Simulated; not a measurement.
The structure below was relaxed with Kohn–Sham DFT with the r2SCAN+rVV10 functional, run with PAW and 500 eV plane waves, spin-orbit coupling left out, at pressure −1 GPa.

```
MoS2
1.0
    1.59164     0.91893     6.37057
   -1.59164     0.91893     6.37057
    0.00000    -1.83787     6.37057
Mo S
1 2
Direct
  0.00000   0.00000   0.00000
  0.74798   0.74798   0.74798
  0.58532   0.58532   0.58532
```

Q: Find the space group and the Wyckoff positions.

A: Space group R3m, hexagonal axes (No. 160); a = 3.1833 Å, b = 3.1833 Å, c = 19.1117 Å, α = 90.00°, β = 90.00°, γ = 120.00°

```csv
atom,site,symmetry,x,y,z
Mo,3a,3m,0.0000,0.0000,0.0000
S,3a,3m,0.0000,0.0000,0.7480
S,3a,3m,0.0000,0.0000,0.5853
```

Load acts through the strain it causes; cell and atoms are relaxed under it. No phonon test of stability was made. The cell was made from MoS$_{2}$ in the 3R-MoS2 type structure (space group R3m, No. 160; layered, stacked along the Cartesian z axis) by this change: pressure −1 GPa.
